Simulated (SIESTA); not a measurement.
Short convergence ladders for a (100) slab of ZnS (cut from a parent of space group no. 186; 8 atoms in the cell)

```xyz
8
Lattice="3.8009 0.0000 0.0000 0.0000 6.2287 0.0000 0.0000 0.0000 18.3889" Properties=species:S:1:pos:R:3 pbc="T T T"
Zn     0.9502     6.2287     7.0000
Zn     2.8507     3.1143     8.0972
S      0.9502     2.3358     7.0000
S      2.8507     5.4501     8.0972
Zn     2.8507     6.2287    10.2917
Zn     0.9502     3.1143    11.3889
S      2.8507     2.3358    10.2917
S      0.9502     5.4501    11.3889
```

Base method: GGA PBEsol, numerical atomic orbitals TZP, PseudoDojo PBEsol standard norm-conserving potentials (rewritten from UPF to PSML) in SIESTA.

Base settings: XC.functional = GGA; XC.authors = PBEsol; potentials = PseudoDojo PBEsol standard; PAO.BasisSize = TZP; PAO.EnergyShift = 0.01 Ry; MeshCutoff = 350 Ry; kgrid.MonkhorstPack = 3 2 1; OccupationFunction = FD; ElectronicTemperature = 232.09 K; MaxSCFIterations = 150.

**The vacuum**

The mesh stays at the base's, so the ladder's end is converged at best in this setting alone.

Only quantities that move along the ladder and can be compared are tabulated; forces are left out, as grid noise moves with the cell; the gap is left out on so coarse a mesh.

```csv
vacuum between outermost atoms (Å),free energy less the last step's (meV/atom)
3.0,-211.62
4.0,-38.60
5.0,-5.06
6.0,-2.20
7.0,-0.55
8.0,-0.29
10.0,-0.16
12.0,0.02
14.0,0.03
17.0,0.02
20.0,0.03
25.0,0.17
30.0,0.00
```

Smallest vacuum between outermost atoms (Å) that holds the free energy within 2 meV/atom of the last step, with all finer ones: 7.0; the step before is off by 2.2 meV/atom.

**The k-point mesh**

Only quantities that move along the ladder and can be compared are tabulated.

```csv
kgrid.MonkhorstPack,free energy less the last step's (meV/atom),largest difference of a force vector from the last step's (eV/Å)
2 1 1,44.82,0.241
2 2 1,107.55,0.223
3 2 1,20.61,0.032
4 2 1,4.68,0.019
4 3 1,4.50,0.007
5 3 1,1.44,0.004
6 4 1,0.30,0.001
7 5 1,0.09,0.000
9 6 1,0.01,0.000
10 6 1,0.00,0.000
12 7 1,0.00,0.000
14 9 1,0.00,0.000
16 10 1,0.00,0.000
```

Coarsest kgrid.MonkhorstPack that holds the forces within 0.01 eV/Å of the last step, with all finer ones: 4 3 1; the step before is off by 0.019 eV/Å.

Coarsest kgrid.MonkhorstPack that holds the free energy within 2 meV/atom of the last step, with all finer ones: 5 3 1; the step before is off by 4.5 meV/atom.

Two neighbours can agree and both be off: 4 2 1 and 4 3 1 differ by 0.18 meV/atom in the free energy, yet lie about 4.5 meV/atom from the last step.

**The cutoff of the real-space grid**

The mesh stays at the base's, so the ladder's end is converged at best in this setting alone.

Only quantities that move along the ladder and can be compared are tabulated; the gap is left out on so coarse a mesh.

| MeshCutoff | free energy less the last step's (meV/atom) | largest difference of a force vector from the last step's (eV/Å) |
|---|---|---|
| 175 Ry (178 Ry used) | -12.26 | 0.013 |
| 210 Ry (214 Ry used) | -6.38 | 0.013 |
| 245 Ry (248 Ry used) | -5.17 | 0.013 |
| 298 Ry (301 Ry used) | -2.66 | 0.010 |
| 350 Ry (369 Ry used) | -1.41 | 0.004 |
| 420 Ry (441 Ry used) | -0.82 | 0.009 |
| 525 Ry (536 Ry used) | -0.39 | 0.003 |
| 700 Ry (712 Ry used) | 0.00 | 0.000 |

Coarsest MeshCutoff that holds the free energy within 2 meV/atom of the last step, with all finer ones: 350 Ry (369 Ry used); the step before is off by 2.7 meV/atom.

Coarsest MeshCutoff that holds the forces within 0.005 eV/Å: not settled: the last two steps still differ by 0.003 eV/Å, over half the tolerance, so the ladder does not show it.

On the base run: the starting cell has typed, rounded lattice constants, without a prior relaxation at this level. The slab is cut from that crystal, and its faces are unrelaxed. Its lattice was rescaled by up to half a per cent. Spin polarisation is off, though cut faces can carry moments; a gap of a slab can lie between surface states. Values carry the incompleteness of an atom-centred basis. In the base run, forces exceed 1 eV/Å.
